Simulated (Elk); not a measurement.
Worked example: self-consistent single point of Al (Fm-3m, 1 atom in the cell) in Elk.

Computed with PBEsol, all-electron FP-LAPW, Elk's shipped species files, APW+lo basis with extra local orbitals in Elk.

The change in words: lattice scaled by 0.98; ngridk: 8 8 8 → 15 15 15. Reference geometry:
```xyz
1
Lattice="0.0000 2.0311 2.0311 2.0311 0.0000 2.0311 2.0311 2.0311 0.0000" Properties=species:S:1:pos:R:3 pbc="T T T"
Al     0.0000     0.0000     0.0000
```

Reference input (self-consistent single point, DFT, PBEsol, all-electron FP-LAPW, Elk's shipped species files, APW+lo basis with extra local orbitals): xctype = 22; rgkmax = 8; stype = 3; swidth = 0.00367493 Ha; ngridk = 8 8 8; gmaxvr = 16 1/bohr; nxlo = 2; lorbcnd = true; lmaxi = 2. This run's input differs from it in these lines:

```diff
@@ -31,5 +31,5 @@
 avec
-    0.0000000000    2.0310750000    2.0310750000
-    2.0310750000    0.0000000000    2.0310750000
-    2.0310750000    2.0310750000    0.0000000000
+    0.0000000000    1.9904530000    1.9904530000
+    1.9904530000    0.0000000000    1.9904530000
+    1.9904530000    1.9904530000    0.0000000000
 
@@ -42,3 +42,3 @@
 ngridk
-  8 8 8
+  15 15 15
```

The program printed (abridged):

```
│ Self-consistent loop started │
│ Loop number : 1 │
 total energy                :     -242.655287436
│ Loop number : 2 │
 total energy                :     -242.654379121
RMS change in Kohn-Sham potential (target) :   0.7158510408     (  0.1000000000E-05)
Absolute change in total energy (target)   :   0.9083147686E-03 (  0.1000000000E-03)
│ Loop number : 3 │
 total energy                :     -242.547123540
RMS change in Kohn-Sham potential (target) :   0.3652140745     (  0.1000000000E-05)
Absolute change in total energy (target)   :   0.1074826596     (  0.1000000000E-03)
│ Loop number : 4 │
   [... lines left out ...]
Absolute change in total energy (target)   :   0.3725990422E-03 (  0.1000000000E-03)
│ Loop number : 11 │
 total energy                :     -242.368260576
RMS change in Kohn-Sham potential (target) :   0.2171903252E-05 (  0.1000000000E-05)
Absolute change in total energy (target)   :   0.3750572031E-04 (  0.1000000000E-03)
│ Loop number : 12 │
 total energy                :     -242.368252966
RMS change in Kohn-Sham potential (target) :   0.5803217358E-06 (  0.1000000000E-05)
Absolute change in total energy (target)   :   0.1698699310E-04 (  0.1000000000E-03)
Convergence targets achieved

│ Loop number : 13 │

Energies :
 Fermi                       :     0.293383940739
 total energy                :     -242.368249740

Density of states at Fermi energy :    9.784306842
 (states/Hartree/unit cell)

Estimated indirect band gap :   0.2182355845E-02
 from k-point     56 to k-point     62
Estimated direct band gap   :   0.9862951565E-02
 at k-point    119

Charges :
 core                        :    4.000000000
 valence                     :    9.000000000
 interstitial                :    1.754770238
 muffin-tins (core leakage)
  species :    1 (Al)
   atom    1                 :    11.24522976     (  0.4788018403E-03)
 total in muffin-tins        :    11.24522976
 total calculated charge     :    12.99064551
 total charge                :    13.00000000
 error                       :   0.9354494620E-02

│ Self-consistent loop stopped │
```

The run converged in 13 iterations. The count includes the last loop, which Elk runs after its targets are met. Against the reference run the free energy falls by 5.3 meV/atom. This difference mixes the compression with the change of k-mesh, which in a metal can shift the energy by as much, so it doesn't show that the smaller cell is the more stable.

The starting cell has typed, rounded lattice constants, without a prior relaxation at this level. Its lattice was rescaled by up to half a per cent. For this run, on top of that: lattice scaled by 0.98. Values depend on the basis (sphere radii, cutoffs, local orbitals), which need not be converged. The log's line on a gap gives a spacing of levels on this mesh, which the program prints for metals too.
